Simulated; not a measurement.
Subject: the surface energy of the Au(111) slab, the mean of its two faces. Reaction: 15 Au (fcc) → cell A.

Cell A: a slab of Au (fcc, Fm-3m) cut along (111), 15 atoms, hexagonal cell of 2.94 Å (7.5 Å²), symmetry P-3m1 within 0.02 Å, 33.6 Å thick under 16 Å of vacuum, in-plane vectors held at the crystal's; planes from bottom to top: Au × 15; all atoms within 0.5 Å of the crystal's sites, in a cell too small to show a reconstruction; spin state with PBE: run without spin, k-point mesh 18×18×1.
```
CELL_PARAMETERS angstrom
      2.94026     0.00000     0.00000
      1.47013     2.54634     0.00000
      0.00000     0.00000    49.60999
ATOMIC_POSITIONS crystal
  Au 0.33333 0.33333 0.16155
  Au 0.66667 0.66667 0.21042
  Au 0.00000 0.00000 0.25851
  Au 0.33333 0.33333 0.30672
  Au 0.66667 0.66667 0.35503
  Au 0.00000 0.00000 0.40334
  Au 0.33333 0.33333 0.45167
  Au 0.66667 0.66667 0.50000
  Au 0.00000 0.00000 0.54833
  Au 0.33333 0.33333 0.59666
  Au 0.66667 0.66667 0.64497
  Au 0.00000 0.00000 0.69328
  Au 0.33333 0.33333 0.74149
  Au 0.66667 0.66667 0.78958
  Au 0.00000 0.00000 0.83845
```

Reference: Au (fcc, Fm-3m), 1 atom in the cell, the relaxed perfect crystal repeated, atoms not moved again, k-point mesh 18×18×19 on the run's own vectors.

Computed with an electronic-structure code (plane waves, PAW), its PAW set soft_1, cutoff 420 eV, 500 eV for r2SCAN. The structures are at rest with PBE, within the held lattices; other levels are single points on them. Neutral cells; Fermi-Dirac smearing of at most 0.10 eV in the solids, energies taken to zero width. The lattices are those relaxed with PBE, so at other levels the solids can be strained, which adds to the spread. A dispersion term (D3(BJ), or D4 for r2SCAN) was computed beside these levels and is taken off wherever the name lacks it. Space groups of crystals are read within 0.01 Å. No zero-point or thermal terms. The structures are the rest points that the relaxations reached, not proven lowest. The runs are scalar-relativistic, without spin-orbit coupling. Values are for these cell sizes.

**Question.** What value does PBE give?

**Answer.** 0.73 J/m², for 15 Au (fcc) → cell A.

**Question.** What do the other levels give, and how wide is the spread?

**Answer.** 
```
Functional  value (J/m²)  less PBE
----------  ------------  --------
PBE+D3(BJ)          1.38      0.65
r2SCAN+D4           1.16      0.43
```

The levels shown span 0.65 J/m², from PBE (0.73) to PBE+D3(BJ) (1.38).

The program is a first-principles code.
